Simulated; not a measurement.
Run on Sb (P2_1/m, 2 atoms in the cell): zone-centre phonon calculation.

Level of theory: LDA (PW92), default PAW files made with PBE (plane waves).

```xyz
2
Lattice="3.1130 0.0000 0.0000 0.0000 4.3345 0.0000 -0.0388 0.0000 4.3926" Properties=species:S:1:pos:R:3 pbc="T T T"
Sb     3.0481     3.2509     3.3333
Sb     0.0261     1.0836     1.0594
```

Reference input (self-consistent single point, DFT, LDA (PW92), plane waves, default PAW files made with PBE): basis.ecutwfc = 420 eV; kpoints.mp_grid.grid = 11 8 8; hamiltonian.xc = lda; hamiltonian.pseudopotentials = {kind: paw} (the program's default PAW files); scf.occupations.method = fermi_dirac; scf.occupations.width = 0.1 eV. This run's input differs from it in these lines:

Input:
```diff
@@ -12,3 +12,3 @@
 kpoints:
-  mp_grid: { grid: [11, 8, 8] }
+  mp_grid: { grid: [8, 6, 6] }
 hamiltonian:
@@ -18,6 +18,4 @@
   occupations: { method: fermi_dirac, width: 0.1 }
-output:
-  forces: true
-  eigenvalues: true
-  stress: true
+phonons:
+  method: dfpt
```

Log, with long lists cut:

```
SCF iter   1: F=—  HF=-12671.559777 eV  |F-HF|=—  |Δ(HF+E_count)|=         —  Δρ=6.15e-3  dr2=8.81e-3  ethr=1.77e-3  ⟨swp⟩=6.2  Hψ=10066  notcnv=0
all-band conjugate gradients solve this SCF's bands
preconditioner: auto → Kerker (q_TF=auto, 2.436 Å⁻¹)
SCF iter   2: F=—  HF=-12671.555026 eV  |F-HF|=—  |Δ(HF+E_count)|=   4.75e-3  Δρ=3.56e-3  dr2=3.09e-3  ethr=2.94e-5  ⟨swp⟩=1.6  Hψ=3002  notcnv=0
   [... lines left out ...]
SCF iter   7: F=—  HF=-12671.553770 eV  |F-HF|=—  |Δ(HF+E_count)|=   1.29e-7  Δρ=1.13e-5  dr2=4.10e-8  ethr=4.09e-9  ⟨swp⟩=2.0  Hψ=3453  notcnv=0
SCF iter   8: F=—  HF=-12671.553770 eV  |F-HF|=—  |Δ(HF+E_count)|=   2.17e-8  Δρ=1.29e-6  dr2=8.64e-10  ethr=1.37e-10  ⟨swp⟩=2.0  Hψ=3413  notcnv=0
SCF iter   9: F=—  HF=-12671.553770 eV  |F-HF|=—  |Δ(HF+E_count)|=  5.46e-12  Δρ=3.25e-7  dr2=7.22e-11  ethr=2.88e-12  ⟨swp⟩=2.1  Hψ=3453  notcnv=0
SCF iter  10: F=-12671.553770 eV  HF=-12671.553770 eV  |F-HF|=3.64e-12  |Δ(HF+E_count)|=  1.82e-12  Δρ=5.62e-8  dr2=2.52e-12  ethr=1.00e-12  ⟨swp⟩=6.4  Hψ=8301  notcnv=0
SCF 1 converged in 10 iterations: F = -12671.553770 eV  dr2 = 2.52e-12
DFPT response loops at Γ: preconditioner auto → Kerker (q_TF=auto, 2.436 Å⁻¹) (partly filled bands, converged f_vac=0.001) …
Free energy (F): -12671.553770 eV
Internal energy: -12671.512353 eV  (E = F + TS)
E sigma→0 (E₀):  -12671.533062 eV
Entropy (-TS):   -0.041417 eV (-20.708 meV/atom)
Fermi energy:    9.782311 eV
--- Phonons (Γ-DFPT): 3 representative perturbations + reference, on 104 of 288 k-points (Σ response iterations 9) ---
  k mesh reduced under 2 symmetry operations, with k and −k counted as one. Each operation leaves every solved displacement unchanged or reverses it
  ASR residual: 2.662e-5 → 0.000e0 eV/Å²; symmetrization residual: 1.058e-5 eV/Å²
  ASR residual per site (eV/Å²): 2.66e-5 2.66e-5
  Γ frequencies (cm⁻¹): 0.00 0.00 0.00 16.39 16.66 46.75
  non-analytic LO–TO correction: not included (Born effective charges unavailable; polar crystals: no LO–TO splitting at Γ)
```

The run converged in 10 iterations. 

Summary of the result:
Free energy E − TS (on the zero of these files): -12671.5538 eV
Fermi level (on the code's own zero): 9.78 eV
Zone-centre frequencies (cm⁻¹; negative means imaginary): 0, 0, 0, 16, 17, 47

The starting cell comes from a database of computed structures (which also holds hypothetical and non-ambient phases and stackings), without a prior relaxation at this level. Its lattice was rescaled by up to half a per cent. It is not antimony's stable rhombohedral (A7) phase, and forces of up to 0.09 eV/Å remain on its atoms (on the 11 × 8 × 8 mesh). The k-mesh is not converged either: the Fermi level is 9.71 eV on the 11 × 8 × 8 mesh and 9.78 eV on this one. Frequencies this low are therefore only rough, and are not those of ordinary antimony.

Cost on one core of a shared machine: roughly 40 s.
